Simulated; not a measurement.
**A computed series for Cs2AgBiBr6: response to strain**

Start from Cs2AgBiBr6 (space group Fm-3m, No. 225).

```yaml
crystal:
  lattice:
    - [0.00000, 5.73955, 5.73955]
    - [5.73955, 0.00000, 5.73955]
    - [5.73955, 5.73955, 0.00000]
  atoms:
    - { symbol: Bi, position: [0.00000, 0.00000, 0.00000] }
    - { symbol: Ag, position: [0.50000, 0.50000, 0.50000] }
    - { symbol: Cs, position: [0.25000, 0.25000, 0.25000] }
    - { symbol: Cs, position: [0.75000, 0.75000, 0.75000] }
    - { symbol: Br, position: [0.25134, 0.74866, 0.25134] }
    - { symbol: Br, position: [0.25134, 0.74866, 0.74866] }
    - { symbol: Br, position: [0.74866, 0.25134, 0.74866] }
    - { symbol: Br, position: [0.74866, 0.25134, 0.25134] }
    - { symbol: Br, position: [0.25134, 0.25134, 0.74866] }
    - { symbol: Br, position: [0.74866, 0.74866, 0.25134] }
```

Cartesian axes are those of the cell as printed.

Strains are applied to the cell and any free atomic positions relax.

Calculations: PBE/PAW, no spin-orbit coupling.

```json
[
 {"uniaxial strain ε_zz (%)": "-3", "band gap (eV)": "1.16"},
 {"uniaxial strain ε_zz (%)": "-2.25", "band gap (eV)": "?"},
 {"uniaxial strain ε_zz (%)": "-1.5", "band gap (eV)": "1.24"},
 {"uniaxial strain ε_zz (%)": "-0.75", "band gap (eV)": "1.28"},
 {"uniaxial strain ε_zz (%)": "0", "band gap (eV)": "1.33"}
]
```

Problem. Fit E_g = E₀ + Dε (ε in %) to the rows shown and predict the withheld row.

Solution. Least squares on the printed values gives E₀ = 1.33 eV, D = 56.0 meV per % of strain (largest residual 0.00 eV); this predicts 1.20 eV, and the run gives 1.19 eV, in agreement.

Spin-orbit coupling, missing from the scalar runs, can matter with Bi. Stability against distortions was not tested.
